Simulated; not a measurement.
**AlCl₃ (C2/m, No. 12)**

These are rVV10 (plane waves, PAW) values and carry that method's errors.

Numerical settings: plane-wave cutoff 500 eV, scalar-relativistic PAW data made under PBE.

Cell: relaxed at this level.

volume per atom: 22.42 Å³/atom

Static lattice: no zero-point or thermal effects.

The result took very roughly 60 core-seconds.
